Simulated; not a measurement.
## Si: response to strain

Take Si in the diamond structure (space group Fd-3m, No. 227; a = 5.470 Å) as the base.

Strains are applied to the cell and any free atomic positions relax.

Computed with PBE (PAW, no SOC).

Notes on the quantities. energy relative to the base: free energy F.

| change | energy relative to the base | electron mass | width of the top valence band |
|---|---|---|---|
| base | 0 meV/atom | 0.94 mₑ along k, 0.20 mₑ across (off the special points) | 3.76 eV |
| isotropic strain −3.00 % | +51 meV/atom | 0.94 mₑ along k, 0.19 mₑ across (off the special points) | 4.16 eV |
| isotropic strain −2.50 % | +35 meV/atom | 0.94 mₑ along k, 0.19 mₑ across (off the special points) | 4.09 eV |
| isotropic strain −1.50 % | +12 meV/atom | 0.94 mₑ along k, 0.19 mₑ across (off the special points) | 3.95 eV |
| isotropic strain −1.00 % | +5.3 meV/atom | 0.94 mₑ along k, 0.19 mₑ across (off the special points) | 3.89 eV |
| isotropic strain −0.50 % | +1.3 meV/atom | 0.94 mₑ along k, 0.20 mₑ across (off the special points) | 3.82 eV |
| isotropic strain +1.00 % | +4.9 meV/atom | 0.94 mₑ along k, 0.20 mₑ across (off the special points) | 3.64 eV |
| isotropic strain +1.50 % | +11 meV/atom | 0.99 mₑ along k, 0.20 mₑ across (off the special points) | 3.58 eV |
| isotropic strain +2.00 % | +19 meV/atom | 0.98 mₑ along k, 0.20 mₑ across (off the special points) | 3.52 eV |
| isotropic strain +2.50 % | +29 meV/atom | 0.99 mₑ along k, 0.20 mₑ across (off the special points) | 3.46 eV |

The levels and masses belong to the bands next to the band gap. Masses are band curvatures over ±0.01 Å⁻¹ around the edge, taken at the lowest sampled k-point. That point jumps as the strain changes, so the small steps in the mass along k are not a trend with strain. Along k means along the line from Γ to the band edge. No phonon test of stability was made.
